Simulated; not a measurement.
Response to strain in Be

The parent structure is Be in the hcp (Mg type) structure (space group P6_3/mmc, No. 194; a = 2.2552 Å, c = 3.5580 Å; relaxed with 0.1 eV smearing). Axes: x lies along a and z along c of the hexagonal cell.

Strains are applied to the cell and any free atomic positions relax.

Calculations: PBEsol (PAW; 420 eV plane waves; no SOC).

Candidates:
(a) tensor shear ε_xz = +2.00 %
(b) tensor shear ε_xz = +0.57 %
(c) tensor shear ε_xz = +1.14 %
(d) tensor shear ε_xz = +1.71 %

Notes on the quantities. energy relative to the base: free energy F.

**Question.** Order them by energy relative to the base, highest first.

**Answer.** (a) tensor shear ε_xz = +2.00 % (+6.6 meV/atom), (d) tensor shear ε_xz = +1.71 % (+4.8 meV/atom), (c) tensor shear ε_xz = +1.14 % (+2.1 meV/atom), (b) tensor shear ε_xz = +0.57 % (+0.5 meV/atom)

No phonon test of stability was made.
